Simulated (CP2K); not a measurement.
Convergence test for ZnS (F-43m, 2 atoms in the cell)

```yaml
crystal:
  lattice:
    - [3.76945, 0.00000, 0.00000]
    - [1.88472, 3.26444, 0.00000]
    - [1.88472, 1.08814, 3.07774]
  atoms:
    - { symbol: Zn, position: [0.00000, 0.00000, 0.00000] }
    - { symbol: S, position: [0.25000, 0.25000, 0.25000] }
```

Level of theory: PBE, GPW, DZVP-MOLOPT-SR-GTH basis, GTH-PBE potentials (GTH_POTENTIALS) (CP2K).

The starting cell comes from a database of computed structures (which also holds hypothetical and non-ambient phases and stackings), without a prior relaxation at this level. Its lattice was rescaled by a random factor within 2.5 % of one. Values carry the incompleteness of an atom-centred basis. In the base run, with a pressure of about 5 GPa the cell is away from its equilibrium volume at this level.

Held fixed: CUTOFF = 600 Ry; REL_CUTOFF = 60 Ry; SMEAR/METHOD = FERMI_DIRAC; ELECTRONIC_TEMPERATURE = 116.05 K; KPOINTS/SCHEME = MONKHORST-PACK 6 6 6; GAMMA_CENTERED = T; XC_FUNCTIONAL = PBE; Zn/BASIS_SET = DZVP-MOLOPT-SR-GTH-q12; Zn/POTENTIAL = GTH-PBE-q12; S/BASIS_SET = DZVP-MOLOPT-SR-GTH-q6; S/POTENTIAL = GTH-PBE-q6; METHOD = GPW; EPS_DEFAULT = 1e-11; SCF_GUESS = ATOMIC; EPS_SCF = 1e-06; MAX_SCF = 100; ADDED_MOS = 4; MIXING/METHOD = BROYDEN_MIXING; MIXING/ALPHA = 0.2.

ΔF is the free energy per atom less that of the last row (6).

```json
[
 {"NGRIDS": "2", "ΔF (meV/atom)": "0.00", "pressure (GPa)": "5.48", "gap on the mesh (eV)": "2.272"},
 {"NGRIDS": "3", "ΔF (meV/atom)": "0.00", "pressure (GPa)": "5.48", "gap on the mesh (eV)": "2.272"},
 {"NGRIDS": "4", "ΔF (meV/atom)": "0.00", "pressure (GPa)": "5.48", "gap on the mesh (eV)": "2.272"},
 {"NGRIDS": "5", "ΔF (meV/atom)": "0.00", "pressure (GPa)": "5.48", "gap on the mesh (eV)": "2.272"},
 {"NGRIDS": "6", "ΔF (meV/atom)": "0.00", "pressure (GPa)": "5.48", "gap on the mesh (eV)": "2.272"}
]
```

NGRIDS is the number of multigrid levels. Fewer levels put the smooth Gaussians on finer grids, so 2 is the most careful setting here and 6 the least.

Gap on the mesh within 0.05 eV of the last row: at every NGRIDS from 2 to 6. The value is 2.27 eV at this level of theory and with the other settings as held.

Pressure within 0.1 GPa of the last row: at every NGRIDS from 2 to 6. The value is 5.48 GPa at this level of theory and with the other settings as held.

Gaps are taken between levels on the mesh.
